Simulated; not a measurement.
Starting structure for Si on the 1x1 (111) surface of fcc Rh, one in a 2x2 cell, started at the site 'hollow Rh-Rh-Rh over Rh at depth 4.4 Å'.

```yaml
crystal:
  lattice:
    - [5.41644, 0.00000, 0.00000]
    - [-2.70822, 4.69077, 0.00000]
    - [0.00000, 0.00000, 26.00000]
  atoms:
    - { symbol: Rh, position: [0.16667, 0.33333, 0.37435] }
    - { symbol: Rh, position: [0.16667, 0.83333, 0.37435] }
    - { symbol: Rh, position: [0.66667, 0.33333, 0.37435] }
    - { symbol: Rh, position: [0.66667, 0.83333, 0.37435] }
    - { symbol: Rh, position: [0.33333, 0.16667, 0.45810] }
    - { symbol: Rh, position: [0.33333, 0.66667, 0.45810] }
    - { symbol: Rh, position: [0.83333, 0.16667, 0.45810] }
    - { symbol: Rh, position: [0.83333, 0.66667, 0.45810] }
    - { symbol: Rh, position: [0.00000, 0.00000, 0.54190] }
    - { symbol: Rh, position: [0.00000, 0.50000, 0.54190] }
    - { symbol: Rh, position: [0.50000, 0.00000, 0.54190] }
    - { symbol: Rh, position: [0.50000, 0.50000, 0.54190] }
    - { symbol: Rh, position: [0.16667, 0.33333, 0.62565] }
    - { symbol: Rh, position: [0.16667, 0.83333, 0.62565] }
    - { symbol: Rh, position: [0.66667, 0.33333, 0.62565] }
    - { symbol: Rh, position: [0.66667, 0.83333, 0.62565] }
    - { symbol: Si, position: [0.33333, 0.16667, 0.70565] }
```

Method: PBE (plane waves to 420 eV, PAW).

Set-up: 17 atoms, 6.5 Å thick at the start under the adsorbate (thin: gaps and levels are the slab's own); mesh 6x6x1; 0.1 eV smearing; dipole correction on; 8 atoms held, the rest relaxed; start symmetry kept, larger cells not searched; no spin, no spin-orbit, no U, no dispersion correction. Held atoms (counted from 1): 1, 2, 3, 4, 5, 6, 7, 8.

Problem. Which atoms move most when this structure relaxes, how far, and what energy is gained?

Solution. the energy falls by 0.60 eV. At the end it is bonded to 3 Rh. In PBE this state lies 0.09 eV over the lowest of the starts that converged ('bridge Rh-Rh (span 2.7 Å)'). Moves over a fifth of the largest (Å, atoms counted from 1):

```csv
atom,Δx,Δy,Δz
Si17,0.00,0.00,-0.31
Rh13,-0.02,0.01,0.07
Rh14,0.00,-0.03,0.07
Rh15,0.02,0.01,0.07
```

Path of the relaxation:

| step | E − E_final (eV) | largest force component (eV/Å) |
|---|---|---|
| 1 | 0.595 | 2.643 |
| 2 | 0.078 | 1.084 |
| 3 | 0.004 | 0.224 |
| 4 | 0.001 | 0.053 |
| 5 | 0.000 | 0.009 |
